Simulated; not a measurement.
Cubic perovskite RbMnF3, treated with r²SCAN+rVV10 (plane waves, PAW).

Numerical settings: plane-wave cutoff 560 eV, 8×8×8 k mesh, Fermi–Dirac smearing 0.01 eV, spin-polarised start, scalar-relativistic PAW data made under PBE.

Equation-of-state points:

```
V (Å³/atom)  E − E_lowest (meV/atom)  P (GPa)
-----------  -----------------------  -------
14.051                         14.26     5.40
14.350                          6.07     3.39
14.649                          1.45     1.60
14.948                          0.00     0.00
15.247                          1.36    -1.43
15.546                          5.24    -2.70
15.845                         11.36    -3.84
```

Question: What bulk modulus B0 and pressure derivative B′ does a third-order Birch–Murnaghan fit give?

Answer: V0 = 14.947 Å³/atom, B0 = 75.6 GPa, B′ = 4.8 (fit to the energies at full precision).

Measured, for comparison: equilibrium volume per atom 15.24 Å³/atom (room temperature, not corrected to a static lattice; as tabulated in Dubrovin et al. (2021), arXiv:2110.13026). Computed (rounded) less measured: equilibrium volume per atom -1.9 %. A static lattice is as a rule a little smaller and stiffer than an uncorrected measurement, which narrows the difference in the equilibrium volume per atom and would widen misses of the other sign.

Note: the cell was run ferromagnetic (5 μB per formula unit), whereas the ground state of RbMnF3 is a G-type antiferromagnet; the relaxation could not lower the start's symmetry, so the cell can be a saddle point above a distorted one.

The computed numbers hold no vibrational or temperature effects.
